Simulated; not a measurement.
Base system: BP in the zinc blende structure (space group F-43m, No. 216; a = 4.5484 Å). Axes: x, y, z lie along the cube axes.

All numbers come from PBE/PAW, scalar-relativistic without spin-orbit coupling.

For the base:

| Property | Result |
|---|---|
| Band gap | 1.25 eV |
| Pressure | 0.01 GPa |

One thing is altered: tensile biaxial strain of 1.67 % in the plane normal to [111], as in epitaxy on a mismatched substrate; the out-of-plane cell vector and the atoms relax.

Task: What does the calculation give for the band gap, pressure and ratio −ε⊥/ε∥ after the change?

Result: The band gap decreases by 0.064 eV (1.25 eV → 1.18 eV); the pressure (mean of the normal stresses, compression positive) falls by 4.56 GPa (0.01 GPa → -4.55 GPa); the ratio −ε⊥/ε∥ amounts to 0.18.

No phonon test of stability was made.
